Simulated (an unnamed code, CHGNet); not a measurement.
## How well does each level of theory give the enthalpy of formation of hexagonal WC?

Reference value: -0.210 ± 0.009 eV/atom (measured, 298 K, copied from a table, unchecked, not corrected to a static lattice; as tabulated in Wang et al. (2021), doi:10.1038/s41598-021-94550-5).

Task: What do CHGNet 0.3.0, LDA, PBE, r²SCAN, PBE0 give, and how far is each from the reference?

Result: 
```
level (code)           value (eV/atom)  difference (eV/atom)
---------------------  ---------------  --------------------
CHGNet 0.3.0 (CHGNet)            0.025                +0.235
LDA (unnamed code)                    -0.254                -0.044
PBE (unnamed code)                    -0.145                +0.065
r²SCAN (unnamed code)                 -0.177                +0.033
PBE0 (unnamed code)                   -0.194                +0.016
```

Nearest, and too close to rank with a margin of 0.050 eV/atom (twice that across the reference) picked here for doubts on the reference and the settings, and for temperature and zero-point motion: PBE0 (+0.016 eV/atom), r²SCAN (+0.033 eV/atom), LDA (-0.044 eV/atom), PBE (+0.065 eV/atom). CHGNet 0.3.0 (+0.235 eV/atom) lies farthest from it.

The measured value isn't corrected to a static lattice, so vibrations enter the comparison.  Density-functional levels without +SOC have no spin–orbit coupling, which shifts binding energies of heavy elements. CHGNet 0.3.0: its training energies hold corrections fitted to measured formation enthalpies, but none of these applies to carbides such as WC. PBE0: the run has no spin polarisation, which suits WC, tungsten and graphite, as all three are non-magnetic. Each level is taken at its own relaxed cell. Cutoffs and k meshes differ between the levels. The unnamed code's density-functional and Hartree–Fock values are scalar-relativistic unless marked +SOC, with PAW data made under PBE.

Machine-learned potentials (CHGNet 0.3.0) are trained on DFT data, which may include these solids.

Differences are worked out from the printed values.

The unnamed code is a program for electronic structure.
